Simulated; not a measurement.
## A computed series for SiC: response to strain

Consider SiC (space group P6_3mc, No. 186; a = 3.0781 Å, c = 10.0760 Å). Axes: x lies along a and z along c of the hexagonal cell.

Strains are applied to the cell and any free atomic positions relax.

Method: PBEsol, PAW, 420 eV (spin-orbit coupling left out).

Notes on the quantities. energy relative to the base: free energy F.

```csv
uniaxial strain ε_zz (%),energy relative to the base (meV/atom)
0,0.0
0.75,1.0
1.5,?
2.25,8.6
3,15.1
```

Problem. Fit ΔE = Aε² + Bε³ (ε in %) to the rows shown and predict the withheld row.

Solution. Least squares on the printed values gives A = 1.77 and B = -0.030 meV/atom (largest residual 0.0 meV/atom); this predicts 3.9 meV/atom, and the run gives 3.9 meV/atom, in agreement.

No phonon test of stability was made.
